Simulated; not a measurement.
OH on the 1x1 (0001) surface of hexagonal WC (cut with top plane W), one in a 2x2 cell, energies for each (29.6 Å²). Energies are against H2O(g) − ½ H2(g), without zero-point or thermal terms; each row is named by its start.

Calculation: PBE (plane waves to 420 eV, PAW).

Which site binds most strongly?
A) over C at depth 1.4 Å
B) hollow W-W-W
C) top W

A, over C at depth 1.4 Å. Adsorption energies: over C at depth 1.4 Å -1.23 eV; hollow W-W-W -0.64 eV; top W -0.22 eV.
